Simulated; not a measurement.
Starting geometry of a relaxation of a model of amorphous Ga12As12Se36, as a machine-learned potential (CHGNet) left it. It is a model cell: composition and starting density were chosen by hand, and all elements were melted together.

```
GaAsSe3
1.0
   12.12973     0.00000     0.00000
    0.00000    12.12973     0.00000
    0.00000     0.00000    12.12973
Ga As Se
12 12 36
Cartesian
  3.00832   3.57292   5.39371
  9.52698   8.03451   9.69890
  3.86168   7.03896   3.85327
  6.79387   7.79592   6.36677
  8.59453   2.05389  11.33474
  3.48209   5.20607  11.66323
 11.28629  11.66911  10.36051
  1.51578   7.02479   6.06393
 10.33376   1.59639   7.61308
  1.41929   5.39143   2.43445
  7.11028   4.39870   0.57739
  7.60638  11.33668   9.44195
  8.54916   5.23878   8.82274
  5.18478   3.39057   8.85737
  0.91191   0.17490   6.72290
  2.49117   1.17314   1.88131
  9.91512   5.22832   1.99983
  2.04377  10.47612   0.65670
  4.66588  12.09855   6.85619
  8.14242   4.54122   6.35023
  7.23246   8.01884   2.50869
  8.51845   9.96720   3.68866
  6.12191   1.42758   3.47759
  7.59891   8.46827  12.12035
  7.95890  12.03091   2.56054
  9.98488   8.28152  12.09241
  7.01657  10.07670   5.52166
 10.72529   6.21363   8.64528
  1.80117  10.03842   6.10202
  1.23456   4.71224   6.50541
  1.23540   8.63098   7.88596
  5.00238   8.75383   2.53920
  8.70130   6.68640   5.37107
  7.18684   7.35533   8.84659
  5.23838   3.75954   6.38390
  1.38380   7.58469   3.68907
  7.14461  10.80692  11.80989
  3.66770   4.63324   3.19120
  9.74707  10.31103   8.81000
  8.14795   1.55706   8.90584
  6.67761   1.07394   5.83082
 10.80693  11.97380   5.89865
  9.45402   4.44887  11.64609
  4.45184   7.19560   6.20019
  0.77043   9.89294  10.86341
  7.86773   4.31893   2.91864
  3.35473   4.86100   9.27345
 10.16204   0.50075   0.13532
 10.25750   3.49853   6.07748
  6.31776   2.22402  12.12890
  3.83127   1.38399   8.66533
  1.99546   1.38639   4.80888
 12.12700   1.52387   9.21586
  5.50400  10.52037   8.49131
  5.60927   6.19828  12.08584
  4.33681  12.03970   3.09688
  0.64873  11.68345   2.21717
  3.10972   0.34185  11.83223
  1.42011   6.14913   0.16306
 11.67616   3.81966   2.73565
```

Calculation: PBE-D3(BJ), scalar-relativistic without spin-orbit coupling, PAW (unnamed code default set, large-core Se) (plane waves to 420 eV). Sampling: one k-point at (1/4, 1/4, 1/4); Fermi-Dirac width 0.05 eV; no spin polarisation. The cell may change its volume and shape.

Neighbours within Ga-Ga 2.93 Å, Ga-As 2.89 Å, Ga-Se 2.78 Å, As-As 2.86 Å, As-Se 2.88 Å, Se-Se 2.76 Å count as bonded.

Problem. What does the relaxation do?

Solution. The energy falls by 68 meV/atom in 30 steps, and the largest force component goes from 0.64 to 0.025 eV/Å. The run converged. The volume changes by -8.4 %, to 1635.2 Å³ (the energy change holds a step of up to some meV/atom where a fresh plane-wave basis is taken at the new cell). Stress components of up to 0.0 GPa stay. Mean coordination at one set of cut-offs (metal atoms count anions alone where O, N, F or Cl are present): Ga 3.83 to 3.92, As 3.00 to 3.17, Se 2.17 to 2.31.

Problem. Which 6 atoms move most, and how (Å, apart from the cell's own change and a common shift)?

Solution. 
```
atom     dx     dy     dz
----  -----  -----  -----
Se47  -0.99  -1.47   1.68
Ga2    1.26   0.60   0.65
As14  -0.79  -0.38   0.76
Se55  -0.34   0.08  -1.03
Ga8    0.96  -0.15   0.23
Se30   0.75  -0.06   0.61
```
